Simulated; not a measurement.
Cell and atoms of alpha cristobalite, O on a Si site: The frame is taken from a snapshot of dynamics held at 900 K (mean kinetic temperature of the stretch 817 K), run with the CHGNet potential and a short-range wall. The name is that of the starting crystal, which the dynamics can distort; the cell is held at a set size, which can lie a per cent or two off the relaxed lattice, and any defect was built in by hand and is neutral. The stretch lasted under a few ps.

```yaml
crystal:
  lattice:
    - [10.19022, 0.00000, 0.00000]
    - [0.00000, 10.19022, 0.00000]
    - [0.00000, 0.00000, 7.11564]
  atoms:
    - { symbol: Si, position: [0.37493, 0.13083, 0.73188] }
    - { symbol: Si, position: [0.12652, 0.35989, 0.28042] }
    - { symbol: Si, position: [0.38254, 0.40048, 0.50867] }
    - { symbol: Si, position: [0.12948, 0.13880, 0.97791] }
    - { symbol: O, position: [0.24845, 0.18311, 0.85083] }
    - { symbol: O, position: [0.41839, 0.25473, 0.60801] }
    - { symbol: O, position: [0.23230, 0.35968, 0.45653] }
    - { symbol: O, position: [0.38756, 0.50702, 0.69223] }
    - { symbol: O, position: [0.12868, 0.97937, 0.04090] }
    - { symbol: O, position: [0.00803, 0.16515, 0.82452] }
    - { symbol: O, position: [0.11914, 0.22315, 0.17250] }
    - { symbol: O, position: [0.47025, 0.44342, 0.34364] }
    - { symbol: Si, position: [0.41168, 0.65899, 0.78316] }
    - { symbol: Si, position: [0.09563, 0.86294, 0.19735] }
    - { symbol: Si, position: [0.34743, 0.88284, 0.49304] }
    - { symbol: Si, position: [0.16504, 0.59649, 0.00775] }
    - { symbol: O, position: [0.32014, 0.64836, 0.96284] }
    - { symbol: O, position: [0.34730, 0.75557, 0.61707] }
    - { symbol: O, position: [0.21938, 0.87978, 0.35604] }
    - { symbol: O, position: [0.32216, 0.00679, 0.61890] }
    - { symbol: O, position: [0.17511, 0.49328, 0.18195] }
    - { symbol: O, position: [0.06086, 0.56930, 0.82365] }
    - { symbol: O, position: [0.10966, 0.72320, 0.10659] }
    - { symbol: O, position: [0.48116, 0.89958, 0.37118] }
    - { symbol: Si, position: [0.86332, 0.11332, 0.75453] }
    - { symbol: Si, position: [0.58980, 0.39723, 0.23055] }
    - { symbol: Si, position: [0.84457, 0.33293, 0.48934] }
    - { symbol: Si, position: [0.61704, 0.14744, 0.98637] }
    - { symbol: O, position: [0.74485, 0.17365, 0.87907] }
    - { symbol: O, position: [0.83612, 0.17747, 0.54884] }
    - { symbol: O, position: [0.70641, 0.36005, 0.37519] }
    - { symbol: O, position: [0.84633, 0.43575, 0.67424] }
    - { symbol: O, position: [0.64151, 0.03708, 0.15347] }
    - { symbol: O, position: [0.50392, 0.09316, 0.85366] }
    - { symbol: O, position: [0.56930, 0.28239, 0.09056] }
    - { symbol: O, position: [0.97467, 0.37179, 0.38710] }
    - { symbol: Si, position: [0.90070, 0.57756, 0.76982] }
    - { symbol: Si, position: [0.63131, 0.89577, 0.26521] }
    - { symbol: O, position: [0.93941, 0.85552, 0.54810] }
    - { symbol: Si, position: [0.66259, 0.64712, 0.98808] }
    - { symbol: O, position: [0.81350, 0.63361, 0.92647] }
    - { symbol: O, position: [0.87058, 0.67158, 0.58381] }
    - { symbol: O, position: [0.73745, 0.91131, 0.44052] }
    - { symbol: O, position: [0.86029, 0.94383, 0.75803] }
    - { symbol: O, position: [0.61970, 0.51349, 0.07474] }
    - { symbol: O, position: [0.56409, 0.69021, 0.82255] }
    - { symbol: O, position: [0.65851, 0.76793, 0.13521] }
    - { symbol: O, position: [0.93100, 0.84719, 0.28027] }
```

These are PBE, scalar-relativistic without spin-orbit coupling (plane waves to 420 eV, PAW) values and carry that method's errors. Sampling: a 2×2×3 Γ-centred mesh; Fermi-Dirac width 0.01 eV; collinear spin, started from moments on atoms next to the defect (it ended at a net 2.0 μB; no other start was tried, so the spin state can be metastable).

Problem. What static pressure (without the ions' kinetic part) does the frame have on this sampling and cutoff?

Solution. 0.53 GPa

Problem. List the forces that the calculation returns.

Solution. 
| atom | Fx | Fy | Fz |
|---|---|---|---|
| Si1 | 0.14 | 1.26 | -0.03 |
| Si2 | -1.32 | 0.52 | 3.67 |
| Si3 | -2.63 | -1.58 | 5.93 |
| Si4 | -2.01 | -1.93 | -0.29 |
| O5 | 1.43 | 0.08 | 0.53 |
| O6 | 1.11 | 1.27 | -1.18 |
| O7 | -0.88 | 0.20 | -1.07 |
| O8 | 0.55 | -0.21 | -1.51 |
| O9 | -0.51 | 0.87 | 0.17 |
| O10 | -0.28 | -0.18 | 1.23 |
| O11 | 0.17 | -0.32 | -0.97 |
| O12 | -1.36 | 1.56 | -0.25 |
| Si13 | -1.06 | -1.81 | -3.56 |
| Si14 | 0.57 | 1.67 | 1.97 |
| Si15 | -0.42 | -0.01 | -2.48 |
| Si16 | 0.33 | 0.62 | -1.46 |
| O17 | -1.82 | -0.51 | 1.11 |
| O18 | 0.91 | -2.05 | 2.19 |
| O19 | -1.72 | -0.35 | -1.21 |
| O20 | -0.01 | 1.24 | 0.96 |
| O21 | -0.50 | -0.34 | -1.87 |
| O22 | 0.51 | -0.36 | 1.48 |
| O23 | -0.91 | 0.40 | -0.09 |
| O24 | 1.64 | -0.43 | -0.93 |
| Si25 | 0.98 | -1.74 | -0.62 |
| Si26 | 4.08 | 0.94 | -1.78 |
| Si27 | -1.75 | 0.47 | 1.04 |
| Si28 | -2.25 | -1.00 | 3.52 |
| O29 | 2.78 | 0.43 | -0.98 |
| O30 | 0.45 | 0.67 | -0.26 |
| O31 | 0.93 | 0.30 | 0.20 |
| O32 | 0.02 | 0.62 | 0.79 |
| O33 | -0.10 | -0.40 | -0.51 |
| O34 | -1.00 | -0.68 | -0.35 |
| O35 | -0.83 | -2.72 | -1.46 |
| O36 | 3.27 | 0.31 | -2.63 |
| Si37 | 2.51 | -1.46 | -3.57 |
| Si38 | -1.14 | 1.07 | 0.37 |
| O39 | -1.37 | -0.85 | 0.28 |
| Si40 | 0.42 | 1.74 | 0.85 |
| O41 | -0.84 | 0.51 | 2.28 |
| O42 | 0.84 | 0.79 | -0.95 |
| O43 | -0.79 | -0.08 | -0.23 |
| O44 | 0.79 | 1.03 | -0.70 |
| O45 | -0.43 | -1.31 | 1.50 |
| O46 | -0.55 | 0.19 | -0.83 |
| O47 | -0.38 | 0.74 | 0.80 |
| O48 | 2.43 | 0.82 | 0.92 |
(forces in eV/Å)
